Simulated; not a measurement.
TlBr: alloy series

Base system: TlBr (space group Cmcm, No. 63; a = 4.339 Å, b = 12.154 Å, c = 4.869 Å; a cell from a computed database, its experimental status unchecked).

The other end (x = 1) is TlCl (space group Cmcm, No. 63; a model cell, its experimental status unchecked): 29.09 Å³/atom, gap 2.18 eV; this end may not be an ambient phase.

Cl replaces a fraction x of Br; each row is one arrangement (x, atoms in the cell, starting space group or random), fully relaxed.

All numbers come from an electronic-structure code, PBEsol, PAW, cutoff 420 eV, scalar-relativistic without spin-orbit coupling, earlier PAW set.

Notes on the quantities. mixing energy: against an end that may be hypothetical; bowing parameter b of this ordering: Eg = [1−x] Eg[0] + x Eg[1] − b x [1−x].

| change | mixing energy | bowing parameter b of this ordering | density |
|---|---|---|---|
| base | – | – | 7.35 g/cm³ |
| x(Cl) = 0.25, 8 atoms, Cm | +4 meV/atom | -0.2 eV | 7.22 g/cm³ |
| x(Cl) = 0.333, 12 atoms, P2_1/m | +1 meV/atom | 0.1 eV | 7.20 g/cm³ |
| x(Cl) = 0.5, 12 atoms, P1 | +4 meV/atom | -0.4 eV | 7.10 g/cm³ |
| x(Cl) = 0.5, 8 atoms, C2/m | +1 meV/atom | 0.0 eV | 7.10 g/cm³ |
| x(Cl) = 0.667, 12 atoms, C2/m | +1 meV/atom | -0.2 eV | 7.01 g/cm³ |
| x(Cl) = 0.667, 12 atoms, P-1 | +3 meV/atom | -0.4 eV | 7.02 g/cm³ |
| x(Cl) = 0.667, 12 atoms, P2_1/m | +2 meV/atom | 0.1 eV | 7.01 g/cm³ |

Each cell is one ordered arrangement of few atoms, which overstates ordering effects compared with a random alloy. With Tl present, leaving out spin-orbit coupling can change the band edges. Stability against distortions was not tested. This is not the structure that TlBr has at room temperature and ambient pressure. This is not the structure that TlCl has at room temperature and ambient pressure.
